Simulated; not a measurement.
A run: a hypothetical CdI2-type form of SiO2 (P-3m1, not quartz) with a third of its Si replaced by Sn, relaxed beforehand, which slid its octahedral layers out of the CdI2 stacking (x(Sn) = 0.333, 9 atoms, C2/m); r2SCAN+rVV10/PAW, without spin-orbit coupling.

Input:

Input:
```yaml
crystal:
  lattice:
    - [4.5408706307, -1.4188438817, 0]
    - [4.5408706307, 1.4188438817, 0]
    - [-2.9242211832, 0, 7.273743941]
  atoms:
    - { symbol: Si, position: [0.830171498, 0.830171498, 0.6527989672] }
    - { symbol: Si, position: [0.169828502, 0.169828502, 0.3472010328] }
    - { symbol: Sn, position: [0.5, 0.5, 0] }
    - { symbol: O, position: [0.1907008851, 0.1907008851, 0.5785929788] }
    - { symbol: O, position: [0.5311630453, 0.5311630453, 0.2761767761] }
    - { symbol: O, position: [0.8320441173, 0.8320441173, 0.883923048] }
    - { symbol: O, position: [0.4688369547, 0.4688369547, 0.7238232239] }
    - { symbol: O, position: [0.8092991149, 0.8092991149, 0.4214070212] }
    - { symbol: O, position: [0.1679558827, 0.1679558827, 0.116076952] }
basis: { ecutwfc: 500, ecutrho_ratio: 4, xc_grid: 4, fft_grid_basis: typed }
kpoints: { mp_grid: { grid: [12, 12, 5] } }
hamiltonian:
  xc: r2scan
  dispersion: rvv10
  pseudopotentials: { kind: paw }
scf: { occupations: { method: fermi_dirac, width: 0.05 }, convergence: { dr2_threshold: 0.0000000009 } }
output: { forces: true, stress: true }
checkpoint: { write: state.ck, write_every: 1000 }
```

Output (explanatory and most iteration lines left out):

```
Pseudopotential: Si, paw, valence charge 4
Pseudopotential: Sn, paw, valence charge 14
Pseudopotential: O, paw, valence charge 6
Crystal: 9 atoms, lattice volume = 93.726 Å³
Basis set: ecut = 500 eV, 2379 PW (Γ), exchange–correlation on 144×144×240 points (64 copies of the dense FFT grid, shifted against one another)
Bands: 38, of which v1, the nominal top of the filled ones, is band 29 counted from 1 (28 counted from 0)
Symmetry: 4 space group operations
Space group: C2/m (ITA 12), of the structure as read, at distance tolerance 4.5e-5 Å
k-points: 199 of 720
Functional: x = r2scan, c = r2scan + rvv10(b = 11.95, C = 0.0093); τ floored in thin density (d = 2e-4 eV/Å³)
SCF iter   1: F=—  HF=-10727.855525 eV  |F-HF|=—  |Δ(HF+E_count)|=         —  Δρ=8.61e-3  dr2=7.33e-2  dr2_τ=5.89e-1  ethr=1.77e-3  ⟨swp⟩=8.5  Hψ=41699  notcnv=0  defer=245
SCF iter   2: F=—  HF=-10728.207987 eV  |F-HF|=—  |Δ(HF+E_count)|=   3.52e-1  Δρ=6.05e-3  dr2=3.12e-2  dr2_τ=9.86e-4  ethr=1.26e-4  ⟨swp⟩=2.5  Hψ=15738  notcnv=0  defer=738
SCF 1 converged in 10 iterations: F = -10728.202817 eV  dr2 = 8.19e-11
SCF converged after 10 iterations
Free energy (F): -10728.202817 eV
Internal energy: -10728.202817 eV  (E = F + TS)
E sigma→0 (E₀):  -10728.202817 eV
Fermi energy:    9.178038 eV
--- Forces (eV/Å), atoms counted from 1 ---
  atom   1  Si     0.00021270    -0.00000000     0.00149889
  atom   2  Si    -0.00021270     0.00000000    -0.00149889
  atom   3  Sn     0.00000000     0.00000000    -0.00000000
  atom   4  O     -0.00013439    -0.00000000     0.00082950
  atom   5  O     -0.00065669     0.00000000     0.00061132
  atom   6  O      0.00057921    -0.00000000     0.00110218
  atom   7  O      0.00065669    -0.00000000    -0.00061132
  atom   8  O      0.00013439     0.00000000    -0.00082950
  atom   9  O     -0.00057921     0.00000000    -0.00110218
--- Stress (GPa, compression-positive) ---
        0.002370      -0.000000      -0.001132
       -0.000000      -0.001261       0.000000
       -0.001136       0.000000      -0.000051
  P = ⅓ Tr σ = 0.0004 GPa (0.004 kbar)
```

These are small ordered cells, not random alloys; other orderings at the same x differ. Relaxations can't break the symmetry they start with, and stability was not tested.
